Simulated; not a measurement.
# NaCuSe (space group P4/nmm, No. 129)

NaCuSe has the tetragonal space group P4/nmm, origin choice 1 (No. 129), Pearson symbol tP6. Cell: a = b = 4.053 Å, c = 6.825 Å, α = β = γ = 90.00°. Na on 2c is surrounded by 5 Se at 2.972–2.998 Å and 1 Se at 3.827 Å. Cu on 2b is surrounded by 4 Se at 2.534 Å (tetrahedral). Se on 2c is coordinated by 4 Cu at 2.534 Å and 5 Na at 2.972–2.998 Å and 1 Na at 3.827 Å. (Neighbours: up to the widest gap in distance over summed covalent radii, below 1.35, at either atom; cation-cation and far metal-metal contacts left out.)

Level of theory: DFT with r2SCAN, PAW potentials and a 500 eV plane-wave cutoff, no SOC. k-mesh 8×8×5 (Γ-centred); smearing 0.05 eV (Fermi–Dirac).

| Quantity | Value |
|---|---|
| Volume per atom | 18.68 Å³ |
| Density | 4.90 g/cm³ |
| Band gap | 0.57 eV, direct at Γ |
| Electron mass | 0.15 mₑ along c, 0.10 mₑ across |
| Total energy | -4533.379 eV/atom (σ→0; compares only within this code and set-up) |

Effective masses come from finite differences of ±0.01 Å⁻¹. Stability against distortions was not tested. The final runs are not spin-polarised.
